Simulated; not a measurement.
Most stable of the computed structures of the (111)A surface of zinc-blende GaP (Ga plane on top) against the chemical potentials. Δμ(H) counts from half an H2 molecule at 0 K; Δμ(Ga) runs from -0.86 eV (P-rich) to 0 (Ga-rich), a span set by the bulk's formation energy. Candidates: 2x2 with 2 H on 4 top atoms [spin, 1.0 μB a cell]; 2x2 Ga vacancy; 2x2 Ga adatom at H3; Ga trimer, 2x2 (like top atoms buckled by 1.1 Å); 2x2 P adatom at T1 (2 Ga–P bonds formed) [spin start, no net moment]; relaxed from the ideal Ga-terminated 1x1 (like top atoms buckled by 0.7 Å) [spin, 2.9 μB a cell]; 2x2 Ga adatom at T1 (2 Ga–Ga bonds formed); 2x2 with 3 H on 4 top atoms; 2x2 cell from a buckled start [spin, 2.9 μB a cell]. Reservoirs: Ga: alpha gallium, P: black phosphorus. These are constructed structures in small cells; real faces may alloy, dewet or reconstruct in larger ones, and not all known structures of the face are among them. Slabs of about 13 Å with all that they carry, Fermi-Dirac smearing of 0.025 eV. Bottom of the slabs: H caps. Relaxed from the named starts with such symmetry as they have, on meshes of like density; energies extrapolated to zero smearing; no spin-orbit coupling, no U. Spin-polarised runs, if any, are marked in brackets, and their order is one that fits the cell; the others ran without spin.

These are PBE (plane waves to 420 eV, PAW) values and carry that method's errors.

```json
[
 {"Δμ(H) (eV)": "-2.0", "Δμ(Ga) = -0.86 eV": "?", "Δμ(Ga) = -0.65 eV": "2x2 Ga vacancy", "Δμ(Ga) = -0.43 eV": "2x2 Ga vacancy", "Δμ(Ga) = -0.22 eV": "2x2 Ga vacancy", "Δμ(Ga) = 0.00 eV": "2x2 Ga vacancy"},
 {"Δμ(H) (eV)": "-1.5", "Δμ(Ga) = -0.86 eV": "2x2 Ga vacancy", "Δμ(Ga) = -0.65 eV": "2x2 Ga vacancy", "Δμ(Ga) = -0.43 eV": "2x2 Ga vacancy", "Δμ(Ga) = -0.22 eV": "2x2 Ga vacancy", "Δμ(Ga) = 0.00 eV": "2x2 Ga vacancy"},
 {"Δμ(H) (eV)": "-1.0", "Δμ(Ga) = -0.86 eV": "2x2 Ga vacancy", "Δμ(Ga) = -0.65 eV": "?", "Δμ(Ga) = -0.43 eV": "2x2 Ga vacancy", "Δμ(Ga) = -0.22 eV": "2x2 Ga vacancy", "Δμ(Ga) = 0.00 eV": "?"},
 {"Δμ(H) (eV)": "-0.5", "Δμ(Ga) = -0.86 eV": "2x2 Ga vacancy", "Δμ(Ga) = -0.65 eV": "2x2 Ga vacancy", "Δμ(Ga) = -0.43 eV": "2x2 Ga vacancy", "Δμ(Ga) = -0.22 eV": "2x2 Ga vacancy", "Δμ(Ga) = 0.00 eV": "2x2 Ga vacancy"},
 {"Δμ(H) (eV)": "0.0", "Δμ(Ga) = -0.86 eV": "2x2 with 3 H on 4 top atoms", "Δμ(Ga) = -0.65 eV": "2x2 with 3 H on 4 top atoms", "Δμ(Ga) = -0.43 eV": "2x2 with 3 H on 4 top atoms", "Δμ(Ga) = -0.22 eV": "2x2 with 3 H on 4 top atoms", "Δμ(Ga) = 0.00 eV": "2x2 with 3 H on 4 top atoms"}
]
```

Q: Complete the blanks.

A: 
- -2.0, Δμ(Ga) = -0.86 eV: 2x2 Ga vacancy
- -1.0, Δμ(Ga) = -0.65 eV: 2x2 Ga vacancy
- -1.0, Δμ(Ga) = 0.00 eV: 2x2 Ga vacancy
